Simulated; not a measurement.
Ta_N in metastable TaN (P-6m2) (start: the N site; 96-site cell, 4×4×3 shifted sampling), charge 0. These are PBE, PAW (plane waves to 420 eV) values and carry that method's errors.

| Quantity | Value |
|---|---|
| total energy of the defect cell | -504824.4712 eV |
| total energy of the perfect cell | -495289.3934 eV |
| μ(N) in N2 molecule in a box, atoms added −1 | -384.0131 eV |
| μ(Ta) in bcc Ta, atoms added +1 | -9932.2503 eV |
| Δμ(N), Ta-rich | -1.794 eV |
| Δμ(Ta), Ta-rich | -0.472 eV |

Task: Work out the formation energy.

Result: E_f = E(defect) − E(perfect) − Σ n μ = -9535.078 − (-9546.915) = 11.84 eV.
